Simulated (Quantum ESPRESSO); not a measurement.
Worked example: self-consistent single point of Mo2H2O7 (P2_1/m, 22 atoms in the cell) in Quantum ESPRESSO.

Method: PBEsol, GBRV 1.5 ultrasoft (PBESOL) pseudopotentials (plane waves; Quantum ESPRESSO).

The change in words: lattice scaled by 0.985; ecutwfc: 40 Ry → 24 Ry; ecutrho: 320 Ry → 192 Ry. Reference geometry:
```xyz
22
Lattice="7.5195 0.0000 0.0000 0.0000 3.7801 0.0000 -2.5209 0.0000 9.3000" Properties=species:S:1:pos:R:3 pbc="T T T"
H      0.6203     0.9450     6.9008
H      4.3783     2.8350     2.3992
H      2.1673     0.9450     2.7131
H      2.8313     2.8350     6.5869
Mo    -1.0732     2.8350     9.0473
Mo     6.0718     0.9450     0.2527
Mo     0.0908     0.9450     4.1048
Mo     4.9078     2.8350     5.1952
O      0.6036     0.9450     5.9249
O      4.3949     2.8350     3.3752
O      0.4192     2.8350     8.1769
O      4.5794     0.9450     1.1232
O     -1.6795     0.9450     8.9611
O      6.6781     2.8350     0.3389
O      1.9963     2.8350     1.3891
O      3.0023     0.9450     7.9109
O     -0.4507     2.8350     4.3416
O      5.4493     0.9450     4.9584
O      5.4468     2.8350     6.8924
O     -0.4482     0.9450     2.4076
O      1.9001     0.9450     3.6611
O      3.0985     2.8350     5.6389
```

Reference input (self-consistent single point, DFT, PBEsol, plane waves, GBRV 1.5 ultrasoft (PBESOL) pseudopotentials): ecutwfc = 40 Ry; ecutrho = 320 Ry; occupations = fixed; potentials = {H: h_pbesol_v1.4.uspp.F.UPF, Mo: mo_pbesol_v1.uspp.F.UPF, O: o_pbesol_v1.2.uspp.F.UPF}; K_POINTS = automatic 3 6 3 0 0 0; nbnd = 78; conv_thr = 1e-10 Ry; mixing_beta = 0.7. This run's input differs from it in these lines:

```diff
@@ -9,10 +9,10 @@
     ibrav = -12
-    celldm(1) = 14.2098333886
-    celldm(2) = 0.502699640403
-    celldm(3) = 1.281415566741
-    celldm(5) = -0.261626588464
+    celldm(1) = 13.9966855099
+    celldm(2) = 0.502699640475
+    celldm(3) = 1.281415628696
+    celldm(5) = -0.261626588674
     nat = 22
     ntyp = 3
-    ecutwfc = 40
-    ecutrho = 320
+    ecutwfc = 24
+    ecutrho = 192
     occupations = 'fixed'
```

Output, abridged:

```
     Self-consistent Calculation

     iteration #  1     ecut=    24.00 Ry     beta= 0.70

     negative rho (up, down):  3.283E-03 0.000E+00

     total energy              =   -1008.71992961 Ry
     estimated scf accuracy    <       6.88780153 Ry

     iteration #  2     ecut=    24.00 Ry     beta= 0.70

     negative rho (up, down):  1.517E-03 0.000E+00

     total energy              =   -1000.99791019 Ry
     estimated scf accuracy    <      86.17067281 Ry

     iteration #  3     ecut=    24.00 Ry     beta= 0.70

     negative rho (up, down):  7.660E-04 0.000E+00

     total energy              =   -1009.94188304 Ry
     estimated scf accuracy    <      19.45611569 Ry

   [... 18 blocks of this kind left out ...]

     iteration # 22     ecut=    24.00 Ry     beta= 0.70

     negative rho (up, down):  1.846E-03 0.000E+00

     total energy              =   -1012.61604489 Ry
     estimated scf accuracy    <          2.2E-10 Ry

     iteration # 23     ecut=    24.00 Ry     beta= 0.70

     negative rho (up, down):  1.846E-03 0.000E+00
     End of self-consistent calculation

     highest occupied, lowest unoccupied level (ev):     4.9941    7.0932

!    total energy              =   -1012.61604489 Ry
     estimated scf accuracy    <          5.0E-11 Ry

     convergence has been achieved in  23 iterations

     negative rho (up, down):  1.846E-03 0.000E+00

     Forces acting on atoms (cartesian axes, Ry/au):

     atom    1 type  1   force =     0.00522433    0.00000000    0.04486802
     atom    2 type  1   force =    -0.00522433    0.00000000   -0.04486802
     atom    3 type  1   force =     0.01060107    0.00000000   -0.04605809
     atom    4 type  1   force =    -0.01060107    0.00000000    0.04605809
     atom    5 type  2   force =    -0.00955249    0.00000000   -0.00690444
     atom    6 type  2   force =     0.00955249    0.00000000    0.00690444
   [... lines left out ...]
     Total force =     0.137528     Total SCF correction =     0.000034
   [... lines left out ...]

     negative rho (up, down):  1.846E-03 0.000E+00
          total   stress  (Ry/bohr**3)                   (kbar)     P=     -430.71
  -0.00300249   0.00000000  -0.00003054         -441.68        0.00       -4.49
   0.00000000  -0.00306311   0.00000000            0.00     -450.60        0.00
  -0.00003054   0.00000000  -0.00271812           -4.49        0.00     -399.85

   JOB DONE.
```

The run converged in 23 iterations. Against the reference run the free energy rises by 626 meV/atom, the pressure goes from -8.36 to -43.07 GPa, the largest force goes from 1.442 to 1.283 eV/Å and the gap on the mesh goes from 1.942 to 2.099 eV. A cutoff of 24 Ry is too low here: the rise in energy and the more negative pressure come mainly from the incomplete basis (Pulay stress), not from the compression, which by itself would raise the pressure. The forces and the gap also mix both changes.

The starting cell comes from a database of computed structures (which also holds hypothetical and non-ambient phases and stackings), without a prior relaxation at this level. For this run, on top of that: lattice scaled by 0.985. Forces in this geometry exceed 1 eV/Å.

Cost on one core of a shared machine: roughly 5 min.
